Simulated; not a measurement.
The parent structure is GaN in the wurtzite structure (space group P6_3mc, No. 186).

```yaml
crystal:
  lattice:
    - [3.18261, 0.00000, 0.00000]
    - [-1.59131, 2.75622, 0.00000]
    - [0.00000, 0.00000, 5.18530]
  atoms:
    - { symbol: Ga, position: [0.66667, 0.33333, 0.00091] }
    - { symbol: Ga, position: [0.33333, 0.66667, 0.50091] }
    - { symbol: N, position: [0.66667, 0.33333, 0.62429] }
    - { symbol: N, position: [0.33333, 0.66667, 0.12429] }
```

The other end (x = 1) is AlN in the wurtzite structure (space group P6_3mc, No. 186): 10.46 Å³/atom, gap 4.09 eV.

Calculations: plane-wave PAW DFT at the PBEsol level (unnamed code 420 eV), no SOC.

Before the change:

- Gap character = direct at Γ

Modification: Al replaces 66.7 % of the Ga, ordered in a cell of 12 atoms (starting symmetry Cm) and fully relaxed.

Starting cell:

```xyz
12
Lattice="-3.1250 0.0000 0.0000 1.5625 -2.7063 -5.0914 0.0000 -5.4126 5.0914" Properties=species:S:1:pos:R:3 pbc="T T T"
Al     0.0000    -7.2169     0.0046
Al    -1.5625    -4.5105     0.0046
Al     0.0000    -1.8042     0.0046
Al    -1.5625    -6.3147     2.5503
Ga     0.0000    -3.6084     2.5503
Ga     0.0000    -3.6084    -2.5411
N      0.0000    -1.8042    -1.9129
N     -1.5625    -4.5105     3.1785
N     -1.5625    -4.5105    -1.9129
N     -1.5625    -6.3147     0.6328
N      0.0000    -3.6084     0.6328
N     -1.5625    -0.9021     0.6328
```

Task: Predict the new gap character and mean first-shell distances.

Result: The gap character (in this cell's own zone, which can be folded) remains direct at Γ; the mean first-shell distances comes out as Ga–N 1.940 Å (end compound: three bonds of 1.946 Å and one of 1.953 Å), Al–N 1.899 Å (end compound: three bonds of 1.892 Å and one of 1.904 Å).

Each cell is one ordered arrangement of few atoms, which overstates ordering effects compared with a random alloy. Stability against distortions was not tested. k-point labels follow each cell's own Brillouin zone.
